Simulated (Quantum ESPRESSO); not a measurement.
**Relaxation of cell and atoms of Au (Fm-3m, 1 atom in the cell) at several settings**

```yaml
crystal:
  lattice:
    - [0.00000, 2.08127, 2.08127]
    - [2.08127, 0.00000, 2.08127]
    - [2.08127, 2.08127, 0.00000]
  atoms:
    - { symbol: Au, position: [0.00000, 0.00000, 0.00000] }
```

Base: Quantum ESPRESSO with PBEsol, GBRV 1.5 ultrasoft (PBESOL) pseudopotentials. Its settings: ecutwfc = 40 Ry; ecutrho = 320 Ry; occupations = smearing; smearing = cold; degauss = 0.0073499 Ry; potentials = {Au: au_pbesol_v1.uspp.F.UPF}; K_POINTS = automatic 9 9 9 0 0 0; conv_thr = 1e-11 Ry; mixing_beta = 0.5. Starting volume 18.03 Å³ per atom.

Each line gives the change from the base single point and the result:

- calculation: scf → vc-relax; tprnfor: true → default; tstress: true → default; ecutwfc: 40 Ry → 24 Ry; ecutrho: 320 Ry → 192 Ry: pressure -1.26 GPa (from the final single point, where the plane-wave basis is rebuilt for the new cell; at this low cutoff the relaxation in the starting cell's basis stops short of zero pressure); final cell a = b = c = 2.8809 Å, α = β = γ = 60.00°; final volume per atom 16.91 Å³; relaxation steps 3; free energy against the base single point -15.7 meV/atom (which mixes the change of cutoff with the relaxation, so it is no relaxation energy).
- calculation: scf → vc-relax; tprnfor: true → default; tstress: true → default; press: default → 100 kbar: pressure 10.03 GPa; final cell a = 2.8377 Å, b = 2.8377 Å, c = 2.8377 Å, α = 60.00°, β = 60.00°, γ = 60.00°; final volume per atom 16.16 Å³; relaxation steps 3; free energy against the base single point -7.7 meV/atom.
- calculation: scf → vc-relax; tprnfor: true → default; tstress: true → default; pseudopotentials: {Au: au_pbesol_v1.uspp.F.UPF} → {Au: au_pbe_v1.uspp.F.UPF}; input_dft: default → revpbe [DFT, revPBE, plane waves, GBRV 1.5 ultrasoft (PBE) pseudopotentials]: pressure 0.01 GPa; final cell a = b = c = 2.9556 Å, α = β = γ = 60.00°; final volume per atom 18.26 Å³; relaxation steps 2.

The starting cell comes from a database of computed structures (which also holds hypothetical and non-ambient phases and stackings), without a prior relaxation at this level. Its lattice was rescaled by a random factor within 2.5 % of one.
